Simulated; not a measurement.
We look at the reaction energy. Reaction: SiC (3C, zinc blende) + Ta (bcc) → TaC (rock salt) + Si (diamond). Negative: the products are lower in energy.

TaC (rock salt, Fm-3m), 2 atoms in the cell, k-point mesh 14×14×14 on the run's own vectors.
TaC has the cubic space group Fm-3m (No. 225), the rock salt structure, Pearson symbol cF8. Cell: a = b = c = 4.476 Å, α = β = γ = 90.00°. Ta on 4a sees 6 C at 2.238 Å and 12 Ta at 3.165 Å. C on 4b is surrounded by 6 Ta at 2.238 Å (octahedral). (Neighbours: up to the widest gap in distance over summed covalent radii, below 1.35, at either atom; cation-cation and far metal-metal contacts left out.)
(The calculation used a cell of 2 atoms; values per cell refer to that cell.)

Si (diamond, Fd-3m), 2 atoms in the cell, k-point mesh 10×10×10 on the run's own vectors. Conventional cell: a = b = c = 5.4700 Å, α = β = γ = 90.00°.

SiC (3C, zinc blende, F-43m), 2 atoms in the cell, k-point mesh 14×14×14 on the run's own vectors.
```cif
data_C4Si4
_chemical_formula_sum 'Si4 C4'
_space_group_name_H-M_alt 'F-43m'
_space_group_IT_number 216
_space_group_name_Hall 'F -4 2 3'
_cell_length_a 4.37971
_cell_length_b 4.37971
_cell_length_c 4.37971
_cell_angle_alpha 90.000
_cell_angle_beta 90.000
_cell_angle_gamma 90.000
loop_
_atom_site_label
_atom_site_type_symbol
_atom_site_symmetry_multiplicity
_atom_site_Wyckoff_symbol
_atom_site_fract_x
_atom_site_fract_y
_atom_site_fract_z
_atom_site_occupancy
Si1 Si 4 c 0.25000 0.25000 0.25000 1
C1 C 4 a 0.00000 0.00000 0.00000 1
```
(The calculation used a cell of 2 atoms; values per cell refer to that cell.)

Ta (bcc, Im-3m), 1 atom in the cell, k-point mesh 26×26×26 on the run's own vectors. Conventional cell: a = b = c = 3.3204 Å, α = β = γ = 90.00°.

Plane-wave PAW calculations with the program, its default PAW set, cutoff 420 eV, 500 eV for r2SCAN. The structures are at rest with PBE; other levels are single points on them. Neutral cells; Fermi-Dirac smearing of at most 0.10 eV in the solids, energies taken to zero width. The lattices are those relaxed with PBE, so at other levels the solids can be strained, which adds to the spread. A dispersion term (D3(BJ), or D4 for r2SCAN) was computed beside these levels and is taken off wherever the name lacks it. Static lattices, no vibrational contributions. Spin-orbit coupling is left out.

Q: What is the computed value (r2SCAN)?

A: -0.77 eV, for SiC (3C, zinc blende) + Ta (bcc) → TaC (rock salt) + Si (diamond).

Q: How does the value move with the functional?

A: 
```json
[
 {"Method": "PBE", "value (eV)": "-0.78", "less r2SCAN": "-0.01"}
]
```

The levels span only 0.01 eV, too little to tell them apart.
